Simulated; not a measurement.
# Rh, point defects

The parent structure is an 8-atom supercell of Rh in the fcc (Cu type) structure (space group Fm-3m, No. 225; a = 3.830 Å) at its relaxed geometry.

One neutral defect a cell, atoms relaxed at fixed cell.

The values are results of an electronic-structure code, PBE, PAW, cutoff 420 eV, scalar-relativistic without spin-orbit coupling, earlier PAW set, not measurements.

```json
[
 {"change": "perfect supercell", "largest displacement of a host atom from its site in the perfect cell": "–", "pressure": "0.1 GPa"},
 {"change": "Li interstitial (started 1.92 Å from the nearest host atom), symmetric start", "largest displacement of a host atom from its site in the perfect cell": "0.12 Å", "pressure": "25.6 GPa"},
 {"change": "Rh vacancy, symmetric start", "largest displacement of a host atom from its site in the perfect cell": "0.00 Å", "pressure": "-8.7 GPa"},
 {"change": "Rh interstitial (started 1.92 Å from the nearest host atom), symmetric start", "largest displacement of a host atom from its site in the perfect cell": "0.24 Å", "pressure": "87.8 GPa"},
 {"change": "Ge on a Rh site", "largest displacement of a host atom from its site in the perfect cell": "0.00 Å", "pressure": "?"},
 {"change": "Rh interstitial (started 1.63 Å from the nearest host atom)", "largest displacement of a host atom from its site in the perfect cell": "0.49 Å", "pressure": "87.9 GPa"}
]
```

Problem. Complete the table.

Solution. 
- Ge on a Rh site, pressure: 0.8 GPa

The cell is small, so the values are those of an ordered compound at a high defect concentration; dilute-limit values will differ. Defects with a symmetric start kept the site's symmetry and may sit on a saddle; the others started slightly shaken. All final runs are without spin polarisation. An odd electron count without spin: LiRh8 and Rh7Ge. Rh lies near a magnetic instability that expansion can trigger; it was not tested.
